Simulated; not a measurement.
Step 3 of the relaxation of Ge on the Al site (broken-bond start) in corundum, charge −1: positions (Å) and forces (eV/Å). All values below come from PBE, PAW (plane waves to 420 eV). 2×2×2 Γ-centred k-points, no spin polarisation. The relaxation began with Ge 0.95 Å off its site, one bond broken, and the other atoms on host sites, with small random moves. Other starts of this defect can end lower.

```
120
Lattice="9.6175 0.0000 0.0000 -4.8088 8.3290 0.0000 0.0000 0.0000 13.1251" Properties=species:S:1:pos:R:3:forces:R:3 pbc="T T T"
Ge    -0.3269    -0.3980     2.1368    3.2145    6.4519   -7.0022
Al     0.0332     0.0459     4.6939    0.2757    0.2469    0.0379
Al    -0.0052     0.0017     8.5236    0.0606    0.0598    0.0646
Al    -0.0087    -0.0094    11.2345    0.1355    0.2087   -0.2228
Al     0.0165     2.7468     0.2723   -0.1294   -0.0502   -0.0203
Al    -0.0228     2.7995     4.1434    0.1593   -0.1863   -0.1047
Al     0.0062     2.7820     6.8241   -0.0621   -0.0096    0.0030
Al    -0.0052     2.7697    10.6948    0.0969    0.0031    0.1443
Al     2.3135     1.3642     2.4191   -0.2891   -0.5917   -0.0656
Al     2.4133     1.3886     6.3312    0.0350   -0.0599   -0.0148
Al     2.3998     1.3908     9.0059   -0.0974    0.0176   -0.0371
Al     2.3677     1.3874    12.8993    0.0105    0.1933    0.2017
O     -0.8632     1.3344     3.4415    0.0296    0.1877    0.3038
O     -1.6673     2.8910     9.8230   -0.0538    0.0242    0.0806
O     -0.7724     1.5144    11.9955    0.2025   -0.0235    0.0514
O     -1.4796     2.8055     5.5095   -0.0127    0.1570    0.1456
O      1.5407     0.0418     3.4793    0.1808    0.0451   -0.0450
O      0.7329     1.2737     9.8474    0.0049   -0.0633   -0.0597
O      0.7400     1.5362     5.5312   -0.0607   -0.0273   -0.0332
O     -0.7392     4.0532    12.0085    0.0052   -0.0662    0.0312
O      1.6684     0.1149     7.6711   -0.0264    0.0237    0.0448
O      1.0054     1.4901     1.0526    0.4314    0.3054   -0.1230
O      1.4692     2.7864    11.9981   -0.0007    0.0720   -0.1989
O      0.7443     4.0688     5.4871   -0.0394   -0.1161   -0.1351
O      3.1455     0.0975     1.0982   -0.1037   -0.1506   -0.0703
O      1.6756     2.6664     7.6654   -0.0440    0.0380    0.0612
O      3.3288    -0.0058     9.8280    0.0797    0.0350    0.0552
O      1.6702     2.8872     3.2916   -0.2903    0.3581    0.3057
O      3.8770     1.3962     7.6653    0.0100   -0.0198   -0.0296
O      3.1556     2.6752     1.0932    0.2539    0.2411   -0.0775
Al    -2.3945     4.1722     1.9328    0.2406   -0.1767   -0.2074
Al    -2.4026     4.1686     4.6325   -0.1238   -0.1190   -0.1078
Al    -2.4068     4.1558     8.4977   -0.0009    0.0831   -0.0135
Al    -2.3983     4.1611    11.1630   -0.0399    0.0777    0.0212
Al    -2.3631     6.9176     0.1997   -0.2401    0.1923    0.5651
Al    -2.3864     6.9550     4.1909    0.0574   -0.0966   -0.4085
Al    -2.4047     6.9397     6.8369   -0.0065   -0.0310   -0.0103
Al    -2.4032     6.9351    10.6682   -0.2301   -0.0508    0.1589
Al     0.0033     5.5563     2.4188    0.0305   -0.0022    0.0451
Al     0.0000     5.5484     6.3296   -0.0416    0.1212   -0.0443
Al    -0.0033     5.5518     9.0013   -0.0091   -0.0226   -0.0479
Al     0.0018     5.5303    12.8693   -0.0394   -0.0114    0.0903
O     -3.1193     5.4182     3.2929    0.2016    0.1774    0.2553
O     -4.0738     7.0557     9.8365   -0.0120   -0.0166    0.0253
O     -3.1304     5.6487    11.9794    0.0991   -0.1561   -0.3176
O     -3.8485     6.9282     5.5143   -0.2769    0.0547    0.1988
O     -0.9308     4.1760     3.2925    0.0424    0.0147   -0.0843
O     -1.6710     5.4376     9.8257    0.0632   -0.0282   -0.0690
O     -1.6635     5.6540     5.4882    0.0148    0.1076   -0.0029
O     -3.1267     8.2119    12.0275   -0.1987   -0.1861   -0.1960
O     -0.7369     4.2829     7.6583    0.0600   -0.0358    0.0631
O     -1.4393     5.5307     1.0810   -0.0235   -0.0012   -0.0421
O     -0.9330     6.9245    12.0060    0.0810    0.0218    0.0001
O     -1.6349     8.2039     5.5268    0.1099    0.0837    0.1278
O      0.7378     4.2882     1.0942    0.1009    0.0078   -0.0261
O     -0.7344     6.8236     7.6647   -0.0050   -0.0191    0.0181
O      0.9274     4.1601     9.8266   -0.0202    0.0494    0.0141
O     -0.7213     7.0378     3.3036   -0.1510    0.0792    0.0485
O      1.4702     5.5518     7.6641   -0.0174    0.0629    0.0038
O      0.7166     6.8242     1.0818   -0.0328   -0.0905    0.0026
Al     4.7972     0.0020     1.9499   -0.0649    0.2356   -0.2437
Al     4.8034     0.0159     4.6172   -0.1314   -0.0040   -0.0269
Al     4.8076     0.0020     8.4990   -0.0081   -0.0130   -0.0185
Al     4.7923    -0.0008    11.1663    0.0243   -0.0341    0.0604
Al     4.7726     2.7498     0.2226   -0.0595   -0.0482    0.3842
Al     4.7999     2.7680     4.1135    0.0278   -0.0583   -0.0183
Al     4.8064     2.7749     6.8040    0.0400    0.0669   -0.0055
Al     4.7963     2.7749    10.6811    0.0359    0.0158   -0.0836
Al     7.1958     1.4337     2.4008    0.1629   -0.4190   -0.0223
Al     7.2172     1.3988     6.3175    0.0410   -0.1006   -0.0778
Al     7.2076     1.3899     8.9982    0.0238   -0.0722   -0.0701
Al     7.1549     1.4335    12.8423    0.2291   -0.6014    0.0150
O      4.0467     1.2796     3.2915    0.1904   -0.1344    0.0238
O      3.1370     2.8952     9.8322    0.0337   -0.0266   -0.0102
O      4.0533     1.5002    12.0021   -0.0936   -0.0220    0.1041
O      3.3347     2.7748     5.4809    0.0601   -0.0121   -0.0226
O      6.2669    -0.0068     3.2761    0.3382   -0.0633    0.1306
O      5.5352     1.2780     9.8232   -0.0555    0.0463    0.0221
O      5.5496     1.5010     5.4743   -0.0173    0.0631   -0.0429
O      4.0590     4.0492    12.0065   -0.0012   -0.0508    0.0119
O      6.4713     0.1199     7.6547    0.0141   -0.0396    0.0475
O      5.6939     1.4108     1.0834   -0.5933    0.2663    0.0869
O      6.2491     2.7925    11.9936    0.1236   -0.0926   -0.0427
O      5.5337     4.0486     5.4667    0.0285    0.0824    0.0790
O      7.7199     0.1942     0.9475   -1.1613   -0.4240    0.0850
O      6.4737     2.6641     7.6547   -0.0517   -0.0392   -0.0208
O      8.1337    -0.0082     9.8239    0.0999    0.0765    0.0554
O      6.4662     2.8986     3.2779   -0.1168    0.1605    0.0969
O      8.6829     1.3904     7.6632    0.0011   -0.0135    0.0382
O      7.9269     2.6787     1.0631    0.1714    0.2193    0.2910
Al     2.4006     4.1401     1.9427    0.0927    0.0860   -0.1469
Al     2.4097     4.1532     4.6253   -0.1116    0.0178   -0.0479
Al     2.3998     4.1652     8.5027    0.0833   -0.0228    0.0208
Al     2.3935     4.1613    11.1721   -0.0589   -0.0375    0.0239
Al     2.3630     6.9488     0.2144    0.0055    0.1976   -0.1830
Al     2.3460     6.9216     4.2042    0.3309    0.1649   -0.1262
Al     2.4040     6.9410     6.8436    0.0869    0.0902   -0.0742
Al     2.4016     6.9457    10.6768   -0.1421    0.0758    0.0419
Al     4.9086     5.4639     2.3973   -0.4097   -0.9249   -0.0874
Al     4.8013     5.5498     6.3294    0.0901    0.0013   -0.0916
Al     4.8098     5.5521     9.0056    0.0356   -0.0176   -0.0675
Al     4.8317     5.4982    12.8601    0.1871    0.6470    0.0871
O      1.6742     5.4448     3.2967   -0.0474   -0.0137   -0.0691
O      0.7264     7.0541     9.8245    0.0240   -0.0599   -0.0599
O      1.6513     5.6622    11.9984    0.0843    0.0845    0.1776
O      0.9280     6.9573     5.4938   -0.0661   -0.1134   -0.0037
O      3.8773     4.1657     3.2861    0.1422    0.0526   -0.0982
O      3.1369     5.4423     9.8310   -0.0352   -0.0431    0.0073
O      3.1168     5.6551     5.5040    0.0457   -0.0828    0.0303
O      1.6327     8.2172    11.9690   -0.0192   -0.0569   -0.2481
O      4.0709     4.2786     7.6570   -0.0098   -0.0183    0.0032
O      3.3248     5.5581     1.0762    0.2574    0.1030    0.3600
O      3.8826     6.9220    12.0040   -0.2006   -0.0996    0.3038
O      3.1490     8.2032     5.4927   -0.1756   -0.0213    0.2563
O      5.5572     4.2027     1.0650   -0.1789   -0.2553    0.2498
O      4.0789     6.8309     7.6622   -0.0703   -0.0627    0.0454
O      5.7384     4.1558     9.8274   -0.0623    0.0043   -0.0090
O      4.1605     6.9807     3.4486   -2.7717   -5.1786    5.6901
O      6.2781     5.5426     7.6665    0.0434    0.0344    0.0053
O      5.6915     6.5895     1.0367   -0.0504   -0.9073   -0.1698
```

The cell's energy here lies 2.76 eV above the relaxed end, reached after 10 steps.
